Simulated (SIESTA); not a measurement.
**Short convergence ladders for Ta (Im-3m, 1 atom in the cell)**

```
Ta
1.0
   -1.65825     1.65825     1.65825
    1.65825    -1.65825     1.65825
    1.65825     1.65825    -1.65825
Ta
1
Direct
  0.00000   0.00000   0.00000
```

Base method: SIESTA with GGA PBE, numerical atomic orbitals DZP, PseudoDojo PBE standard norm-conserving potentials (rewritten from UPF to PSML).

Base settings: XC.functional = GGA; XC.authors = PBE; potentials = PseudoDojo PBE standard; PAO.BasisSize = DZP; PAO.EnergyShift = 0.01 Ry; MeshCutoff = 350 Ry; kgrid.MonkhorstPack = 5 5 5; OccupationFunction = MP; OccupationMPOrder = 0; ElectronicTemperature = 0.1 eV.

**The cutoff of the real-space grid**

The second cell is the first with its lattice scaled by 0.98.

The mesh stays at the base's, so the ladder's end is converged at best in this setting alone.

Only quantities that move along the ladder and can be compared are tabulated.

| MeshCutoff | free energy less the last step's (meV/atom) | energy of the compressed cell less the first (meV/atom) | pressure (GPa) |
|---|---|---|---|
| 122 Ry (129 Ry used) | -26.36 | 49.21 | 1.52 |
| 140 Ry (163 Ry used) | -12.96 | 46.62 | 1.31 |
| 193 Ry (201 Ry used) | -6.96 | 46.30 | 1.20 |
| 280 Ry (289 Ry used) | -2.71 | 46.37 | 1.08 |
| 420 Ry (452 Ry used) | -0.71 | 46.09 | 0.99 |
| 473 Ry (515 Ry used) | -0.37 | 45.87 | 1.00 |
| 612 Ry (651 Ry used) | -0.24 | 46.02 | 1.04 |
| 840 Ry (1158 Ry used) | 0.00 | 45.92 | 1.02 |

Coarsest MeshCutoff that holds the free energy within 5 meV/atom of the last step, with all finer ones: 280 Ry (289 Ry used); the step before is off by 7.0 meV/atom.

Coarsest MeshCutoff that holds the energy of the compressed cell less the first within 1 meV/atom of the last step, with all finer ones: 140 Ry (163 Ry used); the step before is off by 3.3 meV/atom.

Coarsest MeshCutoff that holds the pressure within 0.05 GPa of the last step, with all finer ones: 420 Ry (452 Ry used); the step before is off by 0.06 GPa.

The energy difference between the two cells stays within 1 meV/atom of the last step's from 140 Ry on, the total only from 420 Ry on: much of the error is common to both cells and cancels.

**The cutoff of the real-space grid at other steps, with the same potentials**

The second cell is the first with its lattice scaled by 0.98.

The mesh stays at the base's, so the ladder's end is converged at best in this setting alone.

Only quantities that move along the ladder and can be compared are tabulated.

| MeshCutoff | free energy less the last step's (meV/atom) | energy of the compressed cell less the first (meV/atom) | pressure (GPa) |
|---|---|---|---|
| 158 Ry (163 Ry used) | -12.86 | 46.62 | 1.31 |
| 245 Ry (289 Ry used) | -2.61 | 46.37 | 1.08 |
| 298 Ry (452 Ry used) | -0.61 | 44.37 | 0.99 |
| 525 Ry (651 Ry used) | -0.13 | 45.73 | 1.04 |
| 700 Ry (804 Ry used) | 0.00 | 45.96 | 1.01 |

Coarsest MeshCutoff that holds the energy of the compressed cell less the first within 0.5 meV/atom of the last step, with all finer ones: 525 Ry (651 Ry used); the step before is off by 1.6 meV/atom. At 298 and 525 Ry the compressed cell gets fewer grid points than the first, as its smaller lattice meets the requested cutoff with a smaller grid. Less of the grid error then cancels, so the jump at 298 Ry comes from unequal grids in the two cells.

Coarsest MeshCutoff that holds the free energy within 2 meV/atom of the last step, with all finer ones: 298 Ry (452 Ry used); the step before is off by 2.6 meV/atom.

Coarsest MeshCutoff that holds the pressure within 0.05 GPa of the last step, with all finer ones: 298 Ry (452 Ry used); the step before is off by 0.07 GPa.

On the base run: the starting cell has typed, rounded lattice constants, without a prior relaxation at this level. Its lattice was rescaled by up to half a per cent. Spin polarisation is off. Values carry the incompleteness of an atom-centred basis. Without a gap this mesh is coarse (it stands for a supercell whose shortest vector is 14 Å).

Left out of this page: 4 runs of the series outside the window shown, repeating another row's setting, or not comparable.
